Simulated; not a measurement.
KNbO3 (space group P4mm, No. 99)

```yaml
crystal:
  lattice:
    - [3.96946, 0.00000, 0.00000]
    - [0.00000, 3.96946, 0.00000]
    - [0.00000, 0.00000, 4.06675]
  atoms:
    - { symbol: Nb, position: [0.50000, 0.50000, 0.44851] }
    - { symbol: K, position: [0.00000, 0.00000, 0.93368] }
    - { symbol: O, position: [0.50000, 0.50000, 0.90579] }
    - { symbol: O, position: [0.50000, 0.00000, 0.40901] }
    - { symbol: O, position: [0.00000, 0.50000, 0.40901] }
```

Calculations: Kohn–Sham DFT with the PBEsol functional, run with PAW and 420 eV plane waves, scalar-relativistic without spin-orbit coupling. Settings: 8×8×8 k-points, 0.05 eV Fermi–Dirac smearing.

| Property | Value |
|---|---|
| Volume per atom | 12.82 Å³ |
| Density | 4.66 g/cm³ |
| Band gap | 1.57 eV, indirect, A → Γ |
| Lowest conduction-band minima above the VBM | Γ 1.57 eV |
| Total energy | -1539.865 eV/atom (σ→0; compares only within this code and set-up) |

Whether these cells are dynamically stable was not tested. This is not the structure that KNbO3 has at room temperature and ambient pressure.
